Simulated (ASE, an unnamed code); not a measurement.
One thermal frame of composition Na3Si6B5O21, cell Na6Si12B10O42, held well above this temperature first [in the CHGNet run: it was liquid; mean temperature 1697 K (target 1620 K); density 1.98 g/cm³, volume +7 % from the start cell's; mean pressure 0.7 GPa against a target of 0], 1620 K, computed in the unnamed code (plane waves, PAW) at several levels on the same positions and k-sampling (Γ only); no spin polarisation or spin-orbit coupling.

Warnings of the HSE06 run: stress exchange threshold loose, stress scf threshold loose. 

The frame comes from MD with CHGNet (ASE). The base level is PBE (cutoff 420 eV), whose static pressure on this k-sampling is 3.6 GPa. On the run's last frame a denser k-mesh moved the forces by 0.004 eV/Å rms, the static pressure by 0.00 GPa and the free energy by -1 meV/atom, which is about how far such values are converged. That check is the base level's; hybrids converge more slowly with the size of the cell. Differences between levels on one k-sampling err less than the absolute values. Cutoffs of the other levels: 500 eV for r2SCAN, the files' default (420 eV for most) otherwise. Volume per atom 15.00 Å³.

```tsv
level	static pressure less the base's (GPa)	rms force change from the base (eV/Å)	gap at the supercell's Γ (eV)	cost
PBE	0	0	1.88	(base)
r2SCAN	…	0.21	…	about 60 core-seconds (a rough figure)
HSE06	…	…	3.39	around 4 core-minutes (rough)
```

**Question.** Some entries are withheld; supply them.

**Answer.** 
- r2SCAN, static pressure less the base's (GPa): -3.5
- r2SCAN, gap at the supercell's Γ (eV): 2.38
- HSE06, static pressure less the base's (GPa): -3.8
- HSE06, rms force change from the base (eV/Å): 0.27

The unnamed code is a first-principles code.
